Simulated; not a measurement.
Unnamed-code run on CrNi₃ (P4mm, 4 atoms in the cell): self-consistent single point.

Level of theory: PBEsol, default PAW files made with PBE (plane waves; the unnamed code).

```
CELL_PARAMETERS angstrom
      3.55519     0.00000     0.00000
      0.00000     3.55519     0.00000
      0.00000     0.00000     3.55519
ATOMIC_POSITIONS crystal
  Cr 0.00000 0.00000 0.01406
  Ni 0.00000 0.50000 0.50000
  Ni 0.50000 0.00000 0.50000
  Ni 0.50000 0.50000 0.00000
```
Moments meant for the start (each program seeds them in its own way; μB, in the order of the atoms Cr Ni Ni Ni): 3.0 0.0 0.0 0.0.

Reference input (self-consistent single point, DFT, PBEsol, plane waves, default PAW files made with PBE): basis.ecutwfc = 420 eV; kpoints.mp_grid.grid = 9 9 9; hamiltonian.xc = pbesol; hamiltonian.pseudopotentials = {kind: paw} (the program's default PAW files); magnetization.spin_polarized = true; scf.occupations.method = gaussian; scf.occupations.width = 0.1 eV. This run's input differs from it in these lines:

Unnamed-code input:
```diff
@@ -14,3 +14,3 @@
   mp_grid:
-    grid: [9, 9, 9]
+    grid: [15, 15, 15]
 hamiltonian:
@@ -23,4 +23,4 @@
   occupations:
-    method: gaussian
-    width: 0.1
+    method: fermi_dirac
+    width: 1.0
 output:
```

Output, abridged:

```
SCF iter   1: F=—  HF=-20773.413912 eV  |F-HF|=—  |Δ(HF+E_count)|=         —  Δρ=1.72e-1 (↑1.72e-1 ↓6.80e-2)  dr2=9.33e0  dr2_m=4.61e0  M=0.418 μB ∫|m|=0.479 μB  β_m=0.30  ethr=3.10e-3  ⟨swp⟩=7.6  Hψ=107139  notcnv=0
Mixer restart at iter 1: flushing history
all-band conjugate gradients solve this SCF's bands
preconditioner: auto → Kerker (q_TF=auto, 2.923 Å⁻¹)
spin=Collinear: Kerker preconditioning applied to the charge; magnetization (m = ρ↑ − ρ↓) channel mixes plain (no charge-response kernel on spin).
   [... lines left out ...]
SCF iter  14: F=—  HF=-20772.122369 eV  |F-HF|=—  |Δ(HF+E_count)|=   1.03e-8  Δρ=3.59e-6 (↑3.47e-6 ↓3.59e-6)  dr2=2.11e-8  dr2_m=1.20e-11  M=-0.000 μB ∫|m|=0.000 μB  β_m=0.82  ethr=2.44e-10  ⟨swp⟩=2.5  Hψ=41569  notcnv=0
SCF iter  15: F=-20772.122369 eV  HF=-20772.122369 eV  |F-HF|=4.71e-9  |Δ(HF+E_count)|=  6.73e-10  Δρ=1.95e-6 (↑1.95e-6 ↓1.94e-6)  dr2=5.35e-9  dr2_m=7.41e-13  M=0.000 μB ∫|m|=0.000 μB  ethr=3.10e-11  ⟨swp⟩=2.0  Hψ=82201  notcnv=0
SCF 1 converged in 15 iterations: F = -20772.122369 eV  dr2 = 5.35e-9
WARN: the starting moments were not kept: the SCF closed with an absolute magnetisation of 1.6e-6 μB, where they sum to 3 μB in size (1 site) …
Magnetization: 0.0000 μB (34.0000 up, 34.0000 down)
   [... lines left out ...]
Absolute magnetization: 0.0000 μB (∫|ρ↑−ρ↓|, with the PAW one-centre terms)
Free energy (F): -20772.122369 eV
Fermi energy:    18.619221 eV
   [... lines left out ...]
  atom   4  Ni     0.00000000     0.00000000     0.00352548
--- Stress (GPa, compression-positive) ---
       13.392153       0.000000       0.000000
        0.000000      13.392153       0.000000
        0.000000       0.000000      13.341586
  P = ⅓ Tr σ = 13.3753 GPa (133.753 kbar)
  The stress holds the Pulay correction. Without it, at fixed plane waves, as pw.x and ABINIT print it: P = 13.3087 GPa
```

The run converged in 15 iterations. Against the reference run the free energy goes down by 2.02 eV/atom, the pressure goes from -10.01 to 13.38 GPa, the largest force goes from 0.339 to 0.524 eV/Å and the size of the net moment goes from 0.54 to 0.00 μB/atom.

The starting cell comes from a database of computed structures (which also holds hypothetical and non-ambient phases and stackings), without a prior relaxation at this level. Its lattice was rescaled by up to half a per cent. One atom was moved a little off its site on purpose. The starting moments vanished: with 1 eV of Fermi–Dirac smearing the run ended non-magnetic, while the reference run at 0.1 eV kept a moment. This says nothing about the magnetic ground state. The program warned that a starting moment was not kept. A Fermi–Dirac width of 1 eV is a very high electronic temperature. The lower free energy comes from its entropy term (−TS, about -14.5 eV per cell), not from stronger binding, and the pressure of about 13 GPa comes from the hot electrons: with the reference smearing the same cell is stretched, at about -10 GPa. The unnamed code's pressure includes its estimate of the finite-basis (Pulay) stress.

Cost on one core of a shared machine: roughly 4 min.
